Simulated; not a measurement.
# A computed series for BAs: element substitutions

Take BAs in the zinc blende structure (space group F-43m, No. 216; a = 4.809 Å) as the base.

Each row replaces one element on all its sites; cell and atoms are relaxed.

Levels (PAW, earlier PAW set): PBE (420 eV, without spin-orbit coupling); PBEsol (420 eV, no SOC).

The base cell above is that of PBE; each level relaxes its own structures.

```csv
case,"band gap, PBE","band gap, PBEsol"
As → Au,zero,zero
As → P,1.25 eV,1.11 eV
As → Ga,zero,zero
```

The two levels differ by at most about 0.14 eV. They put the cases in the same order.

Stability against distortions was not tested. As relaxed here, AuB and GaB are hypothetical phases, not in the database extracts checked. The final runs are not spin-polarised.
